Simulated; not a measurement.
```xyz
20
Lattice="4.3996 0.0000 0.0000 0.0000 4.3996 0.0000 0.0000 0.0000 32.3208" Properties=species:S:1:pos:R:3 pbc="T T T"
Mg     0.0000     0.0000    -0.2104
Te     2.1998     0.0000     1.5077
Mg     2.1998     2.1998     3.2136
Te     0.0000     2.1998     4.9375
Mg     0.0000     0.0000     6.6481
Te     2.1998     0.0000     8.3606
Hg     2.1998     2.1998    10.1569
Se     0.0000     2.1998    11.7429
Hg     0.0000     0.0000    13.3273
Se     2.1998     0.0000    14.9038
Hg     2.1998     2.1998    16.4859
Se     0.0000     2.1998    18.0630
Hg     0.0000     0.0000    19.6437
Se     2.1998     0.0000    21.2208
Hg     2.1998     2.1998    22.7994
Se     0.0000     2.1998    24.3778
Hg     0.0000     0.0000    25.9541
Se     2.1998     0.0000    27.5342
Hg     2.1998     2.1998    29.1086
Se     0.0000     2.1998    30.7062
```

These are PBE (plane waves to 420 eV, PAW) values and carry that method's errors. No spin–orbit coupling; with elements this heavy it can move edges by tenths of an eV. Its k-point mesh 7×7×1, Fermi–Dirac width 0.01 eV.

Question: This cell holds two materials in layers. Name them, and give its gap.

Answer: A (001) superlattice of 3 double layers of MgTe and 7 of HgSe (both in the zinc blende type), in-plane lattice that of GaSb; the cell holds Mg3Te3Hg7Se7; its two interfaces are unlike, and offsets are their mean (MgTe held in this type, which need not be the stable form).
* **strain of bulk MgTe held on this lattice, in plane and along the normal**: -4.42 %, then +5.42 %
* **strain of bulk HgSe held on this lattice, in plane and along the normal**: -0.61 %, then +0.86 %
* **PBE gap of the superlattice over the mesh and listed points off it**: under 0.05 eV
